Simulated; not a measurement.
**F adatom on MgO(100)**

Substrate model: MgO(100), 3x3 primitive surface cells, 3 layers, lowest layer fixed; cell 8.9 x 8.9 Å; about 4 Å thick over its heavy atoms, 18 atoms held. Level of theory: PBE-D3(BJ) (plane waves to 420 eV, PAW). Sampling: 1x1x1 k points. Some slab states, those with an expected open shell, are spin-polarised and the others are not. Slab thickness, cell and mesh are as stated and are not converged limits. Energies are static: no zero-point or thermal part. Relaxed states are local minima reached from one prepared geometry each.

| first placed at | ended nearest | neighbours (Å) | energy over the lowest (eV) |
|---|---|---|---|
| off-top between MgO | off-top between MgO | Mg 1.96 | 0.00 |
| hollow between MgMgOO | hollow between MgMgOO | Mg 2.09, Mg 2.09 | 0.01 |

At its lowest site the atom is bound by 2.31 eV against the free, spin-polarised atom. The sites were relaxed but not tested for imaginary modes.
